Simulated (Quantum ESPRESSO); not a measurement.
Output of a Quantum ESPRESSO run (abridged):

```
     G-vector sticks info
     --------------------
     sticks:   dense  smooth     PW     G-vecs:    dense   smooth      PW
     Sum        1495    1189    349                38157    27317    4279

     bravais-lattice index     =            0
     lattice parameter (alat)  =      10.4059  a.u.
     unit-cell volume          =     796.7476 (a.u.)^3
     number of atoms/cell      =           14
     number of atomic types    =            2
     number of electrons       =        64.00
     number of Kohn-Sham states=           38
     kinetic-energy cutoff     =      40.0000  Ry
     charge density cutoff     =     200.0000  Ry
     scf convergence threshold =      1.0E-10
     mixing beta               =       0.5000
     number of iterations used =            8  plain     mixing
     Exchange-correlation= SLA  PW   PSX  PSC
                           (   1   4  10   8   0   0   0)

     crystal axes: (cart. coord. in units of alat)
               a(1) = (   0.000000   0.707107   0.707107 )
               a(2) = (   0.707107   0.000000   0.707107 )
               a(3) = (   0.707107   0.707107   0.000000 )

     reciprocal axes: (cart. coord. in units 2 pi/alat)
               b(1) = ( -0.707107  0.707107  0.707107 )
               b(2) = (  0.707107 -0.707107  0.707107 )
               b(3) = (  0.707107  0.707107 -0.707107 )

     ./si_pbesol_v1.uspp.F.UPF
     Pseudo is Ultrasoft + core correction, Zval =  4.0
     Using radial grid of  899 points,  6 beta functions with:
     Q(r) pseudized with  8 coefficients,  rinner =    0.900   0.900   0.900
                                                       0.900   0.900

     ./n_pbesol_v1.2.uspp.F.UPF
     Pseudo is Ultrasoft + core correction, Zval =  5.0
     Using radial grid of  729 points,  4 beta functions with:
     Q(r) pseudized with  8 coefficients,  rinner =    0.900   0.900   0.900

     atomic species   valence    mass     pseudopotential
     Si                4.00    28.08500     Si( 1.00)
     N                 5.00    14.00700     N ( 1.00)

     No symmetry found

   Cartesian axes

     site n.     atom                  positions (alat units)
         1        Si     tau(   1) = (   0.5204843   0.5322308   0.1804254  )
         2        Si     tau(   2) = (   0.5300084   0.1788400   0.5347219  )
         3        Si     tau(   3) = (   0.1748541   0.1774690   0.1761290  )
         4        Si     tau(   4) = (   0.1805993   0.5309629   0.5279167  )
         5        Si     tau(   5) = (   1.0655562   1.0568906   1.0538642  )
         6        Si     tau(   6) = (   0.7033103   0.7023713   0.7113890  )
         7        N      tau(   7) = (   0.5199731   0.5229352   0.5184896  )
         8        N      tau(   8) = (   1.2530434   0.8742329   0.8675825  )
         9        N      tau(   9) = (   0.8951696   0.8959128   0.5157262  )
        10        N      tau(  10) = (   0.8770069   1.2475676   0.8798714  )
        11        N      tau(  11) = (   0.5205324   0.8963957   0.8927980  )
        12        N      tau(  12) = (   1.2453748   1.2473682   1.2519163  )
        13        N      tau(  13) = (   0.8904970   0.5169460   0.8946435  )
        14        N      tau(  14) = (   0.8766370   0.8729240   1.2475747  )

     number of k points=    36  Gaussian smearing, width (Ry)=  0.0037
                       cart. coord. in units 2pi/alat
        k(    1) = (   0.0000000   0.0000000   0.0000000), wk =   0.0312500
        k(    2) = (   0.1767767   0.1767767  -0.1767767), wk =   0.0625000
        k(    3) = (  -0.3535534  -0.3535534   0.3535534), wk =   0.0312500
   [... 33 lines left out ...]

     Dense  grid:    38157 G-vectors     FFT dimensions: (  48,  48,  48)

     Smooth grid:    27317 G-vectors     FFT dimensions: (  45,  45,  45)

     Initial potential from superposition of free atoms

     starting charge      63.9960, renormalised to      64.0000

     Self-consistent Calculation

     iteration #  1     ecut=    40.00 Ry     beta= 0.50
     Davidson diagonalization with overlap
     ethr =  1.00E-02,  avg # of iterations =  3.4

     total energy              =    -218.41439439 Ry
     estimated scf accuracy    <       3.03599868 Ry

     iteration #  2     ecut=    40.00 Ry     beta= 0.50
     Davidson diagonalization with overlap
     ethr =  4.74E-03,  avg # of iterations =  2.1

     total energy              =    -219.23551529 Ry
     estimated scf accuracy    <       0.20263900 Ry

     iteration #  3     ecut=    40.00 Ry     beta= 0.50
     Davidson diagonalization with overlap
     ethr =  3.17E-04,  avg # of iterations =  5.9

     total energy              =    -219.24676603 Ry
     estimated scf accuracy    <       0.02624392 Ry

   [... 6 blocks of this kind left out ...]

     iteration # 10     ecut=    40.00 Ry     beta= 0.50
     Davidson diagonalization with overlap
     ethr =  1.43E-11,  avg # of iterations =  3.2

     total energy              =    -219.25236139 Ry
     estimated scf accuracy    <          3.9E-09 Ry

     iteration # 11     ecut=    40.00 Ry     beta= 0.50
     Davidson diagonalization with overlap
     ethr =  6.15E-12,  avg # of iterations =  2.0

     End of self-consistent calculation

          k = 0.0000 0.0000 0.0000 (  3479 PWs)   bands (ev):

    -7.9298  -4.6598  -3.7837  -3.7399  -3.5663  -2.6804  -2.5842  -2.5179
     0.3428   1.3582   1.8842   1.9108   2.0128   3.6165   3.6834   6.5853
     6.6399   6.7726   8.4087   8.4513   8.5195   8.9162   9.0234   9.1865
    10.0167  10.1029  10.4854  10.5780  10.7590  10.8923  11.0548  11.1214
    13.9008  14.1293  14.2404  15.6352  16.8217  17.5344

          k = 0.1768 0.1768-0.1768 (  3398 PWs)   bands (ev):

    -7.6070  -5.1764  -3.9916  -3.7491  -3.6704  -2.9627  -2.7686  -2.7322
     1.0005   2.0076   2.3418   2.4539   3.1560   4.1070   4.2135   5.8358
     6.4130   6.4618   7.7921   7.8350   8.0291   8.5235   8.6380   8.8564
     9.1403   9.4980   9.6728  10.2072  10.3789  10.4801  10.8311  10.9017
    14.6514  15.0960  15.2139  16.7563  17.4252  18.3794

   [... 34 blocks of this kind left out ...]

     the Fermi energy is    12.4795 ev

!    total energy              =    -219.25236139 Ry
     estimated scf accuracy    <          6.3E-11 Ry
     smearing contrib. (-TS)   =      -0.00000000 Ry
     internal energy E=F+TS    =    -219.25236139 Ry

     The total energy is F=E-TS. E is the sum of the following terms:
     one-electron contribution =      24.29799280 Ry
     hartree contribution      =      35.63649545 Ry
     xc contribution           =     -70.46990074 Ry
     ewald contribution        =    -208.71694890 Ry

     convergence has been achieved in  11 iterations

     Forces acting on atoms (cartesian axes, Ry/au):

     atom    1 type  1   force =     0.06811028   -0.02153897   -0.04308544
     atom    2 type  1   force =     0.00183448   -0.02570980   -0.05066308
     atom    3 type  1   force =     0.03682405   -0.03523707    0.00390225
     atom    4 type  1   force =    -0.04759018    0.00031566    0.05009047
     atom    5 type  1   force =    -0.01999381    0.03351707    0.04679341
     atom    6 type  1   force =     0.01555210    0.05291809   -0.02691514
     atom    7 type  2   force =    -0.00824672   -0.01256140    0.00237537
     atom    8 type  2   force =    -0.02387889   -0.00553514    0.02170602
     atom    9 type  2   force =    -0.00907008   -0.00709535    0.02919433
     atom   10 type  2   force =    -0.01871320    0.00744091   -0.03747349
     atom   11 type  2   force =    -0.00885958   -0.00048116    0.01991120
     atom   12 type  2   force =     0.01509941    0.00344335   -0.01118359
     atom   13 type  2   force =     0.00524254    0.01475519    0.00321904
     atom   14 type  2   force =    -0.00631039   -0.00423139   -0.00787134

     Total force =     0.174270     Total SCF correction =     0.000018

          total   stress  (Ry/bohr**3)                   (kbar)     P=      -43.55
  -0.00031145  -0.00003438   0.00000975          -45.82       -5.06        1.43
  -0.00003438  -0.00030829   0.00002161           -5.06      -45.35        3.18
   0.00000975   0.00002161  -0.00026846            1.43        3.18      -39.49

   JOB DONE.
```

Task: Reconstruct the input of this run.

Result: Other spellings and defaults could give the same log, and not every line can be read from it. The input that was run (DFT, PBEsol, plane waves, GBRV 1.5 ultrasoft (PBESOL) pseudopotentials):

```fortran
&control
   calculation = 'scf',
   prefix = 'run',
   outdir = './work',
   pseudo_dir = './',
   tprnfor = .true.,
   tstress = .true.,
/
&system
   ibrav = 0,
   nat = 14,
   ntyp = 2,
   ecutwfc = 40,
   ecutrho = 200,
   occupations = 'smearing',
   smearing = 'gaussian',
   degauss = 0.0036749,
/
&electrons
   conv_thr = 1.0d-10,
   mixing_beta = 0.5,
/
ATOMIC_SPECIES
Si    28.0850  si_pbesol_v1.uspp.F.UPF
N     14.0070  n_pbesol_v1.2.uspp.F.UPF
CELL_PARAMETERS angstrom
   0.0000000000     3.8937200000     3.8937200000
   3.8937200000     0.0000000000     3.8937200000
   3.8937200000     3.8937200000     0.0000000000
ATOMIC_POSITIONS alat
Si    0.5204843311    0.5322307889    0.1804253663
Si    0.5300083523    0.1788400329    0.5347219261
Si    0.1748540720    0.1774689528    0.1761289855
Si    0.1805993146    0.5309629465    0.5279167304
Si    1.0655561791    1.0568905855    1.0538641685
Si    0.7033103249    0.7023712871    0.7113890199
N     0.5199730929    0.5229351632    0.5184895828
N     1.2530434208    0.8742328831    0.8675825439
N     0.8951696078    0.8959127770    0.5157262095
N     0.8770068630    1.2475675859    0.8798713526
N     0.5205324143    0.8963957310    0.8927979717
N     1.2453748478    1.2473681818    1.2519162926
N     0.8904970462    0.5169459687    0.8946435204
N     0.8766370462    0.8729240285    1.2475746570
K_POINTS automatic
4 4 4  0 0 0
```

The starting cell comes from a database of computed structures (which also holds hypothetical and non-ambient phases and stackings), without a prior relaxation at this level. Its atoms were displaced at random from the sites of space group no. 227. With a pressure of about -4 GPa the cell is away from its equilibrium volume at this level. Forces in this geometry exceed 1 eV/Å.
